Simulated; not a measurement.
Take ZrC in the rock salt structure (space group Fm-3m, No. 225; a = 4.709 Å; relaxed with 0.1 eV smearing) as the base. Axes: x, y, z lie along the cube axes.

The values are results of PBE, without spin-orbit coupling, not measurements.

The change: a pure shear with ε_xy = ε_yx = 0.0029; the atoms relax in the strained cell.

Estimate the effect on the stress.

The stress (xx, yy, zz, yz, xz, xy; compression positive) is (0.0, 0.0, 0.0, 0.0, 0.0, -0.9) GPa.

Stability against distortions was not tested. The final runs are not spin-polarised.
